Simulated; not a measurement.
**Pt3Ti: energy against strain**

Pt3Ti (L1_2, Pm-3m, 15.386 Å³/atom at rest) under an equal strain ε in the (111) plane with the normal axis free, as in a coherent film. PBE in a plane-wave DFT program (PAW, default set), 420 eV, 15×15×15 Γ-centred mesh, Fermi-Dirac smearing 0.10 eV; ions are relaxed within the symmetry of each cell.

Here s stands for strain and y for E less E0.

```csv
strain (%),E less E0 (meV/atom)
-1.00,4.57
-0.50,1.10
0.00,0.00
0.50,1.12
1.00,4.31
2.50,?
```

**Question.** Using a parabola, estimate the missing y at s = 2.50 from the other rows, showing the fit.

**Answer.** Least squares gives y = 0.000 - 0.1000·s + 4.4400·s². Residuals (row less fit): 0.030, -0.060, 0.000, 0.060, -0.030; standard error 0.067 (degrees of freedom: 2). Twice the quadratic coefficient over the volume, 2 × 4.4400 meV × 10⁴ × 0.1602 / 15.386 Å³, is twice the biaxial elastic modulus of this plane = 925 ± 15 GPa. At the withheld row, y = 0.000 - 0.1000 × 2.5 + 4.4400 × 2.5² = 27.500 meV/atom. The calculation gives 24.99 meV/atom, 2.510 meV/atom below the prediction (10.0 % of the range of y in the table). The row lies outside the fitted rows, so this is an extrapolation. From the scatter of the fitted rows alone, a prediction at this place has a standard error of 0.432 meV/atom, so the miss is 5.8 times that.

One order more, fitted to all 11 runs of the series, follows each within 0.02, so the miss is the next term of a smooth law. In a metal these values are sensitive to mesh and smearing; energies are taken to zero smearing, stresses follow the free energy. Rows are the converged runs of the series near zero and its far end; series whose fitted rows scatter by over a few per cent of the range, as at a crossing or softening among them, aren't shown in this form. Most that stay on the fit to the last digits aren't either.
